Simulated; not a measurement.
Given:

End structure of a N vacancy (surface) in a 2x2 cell of the 1x1 (10-10) surface of wurtzite AlN (cut with top plane Al + N):

```
CELL_PARAMETERS angstrom
      6.26051     0.00000     0.00000
      0.00000    10.03632     0.00000
      0.00000     0.00000    28.50000
ATOMIC_POSITIONS crystal
  Al 0.25000 0.51120 0.35083
  Al 0.25000 0.01120 0.35083
  Al 0.75000 0.51120 0.35083
  Al 0.75000 0.01120 0.35083
  N  0.25000 0.18657 0.34316
  N  0.25000 0.68657 0.34316
  N  0.75000 0.18657 0.34316
  N  0.75000 0.68657 0.34316
  Al 0.00000 0.24494 0.37024
  Al 0.00000 0.74494 0.37024
  Al 0.50000 0.24494 0.37024
  Al 0.50000 0.74494 0.37024
  N  0.00000 0.43572 0.37292
  N  0.00000 0.93572 0.37292
  N  0.50000 0.43572 0.37292
  N  0.50000 0.93572 0.37292
  Al 0.99982 0.49918 0.43804
  Al 0.99989 0.99938 0.43816
  Al 0.50018 0.49918 0.43804
  Al 0.50011 0.99938 0.43816
  N  0.99979 0.18885 0.43673
  N  0.99985 0.68873 0.43684
  N  0.50021 0.18885 0.43673
  N  0.50015 0.68873 0.43684
  Al 0.25000 0.24683 0.46757
  Al 0.25000 0.74745 0.46750
  Al 0.75000 0.24692 0.46782
  Al 0.75000 0.74736 0.46766
  N  0.25000 0.43832 0.46808
  N  0.25000 0.93828 0.46826
  N  0.75000 0.43839 0.46835
  N  0.75000 0.93840 0.46842
  Al 0.25000 0.49742 0.53181
  Al 0.25000 0.99752 0.53240
  Al 0.75000 0.49675 0.53229
  Al 0.75000 0.99815 0.53258
  N  0.25000 0.18805 0.53143
  N  0.25000 0.68841 0.53175
  N  0.75000 0.18909 0.53193
  N  0.75000 0.68792 0.53201
  Al 0.00211 0.24767 0.56268
  Al 0.00018 0.74984 0.56196
  Al 0.49789 0.24767 0.56268
  Al 0.49982 0.74984 0.56196
  N  0.00147 0.43806 0.56279
  N  0.00013 0.93912 0.56330
  N  0.49853 0.43806 0.56279
  N  0.49987 0.93912 0.56330
  Al 0.00364 0.49161 0.62793
  Al 0.00068 0.99835 0.62984
  Al 0.49636 0.49161 0.62793
  Al 0.49933 0.99835 0.62984
  N  0.00274 0.18985 0.62720
  N  0.00161 0.68307 0.62762
  N  0.49727 0.18985 0.62720
  N  0.49839 0.68307 0.62762
  Al 0.25000 0.25799 0.65994
  Al 0.25000 0.76303 0.64872
  Al 0.75000 0.25964 0.65020
  Al 0.75000 0.76052 0.64919
  N  0.25000 0.93736 0.65629
  N  0.75000 0.43726 0.65629
  N  0.75000 0.93629 0.65603
```

Slab: 63 atoms, 8.9 Å thick at the start (thin: gaps and levels are the slab's own); k 3x2x1, smearing 0.01 eV, dipole-corrected; single point; on the structure that PBE left under its start's symmetry; spin-polarised from one start with parallel moments (other orders not tried), ending with about 1.0 μB a cell; orders that need a larger cell were not tried, no spin-orbit, no U. The program's check for a lower electronic state was not made.

### Question
What change of the step from the bottom to the top vacuum level, against the clean slab does the program with HSE06, at the PBE geometry and the start's symmetry give?

### Answer
0.33 eV

### Question
Estimate the formation energy against ½ N2(g) at the same level that HSE06, at the PBE geometry and the start's symmetry returns for this input.

### Answer
3.69 eV
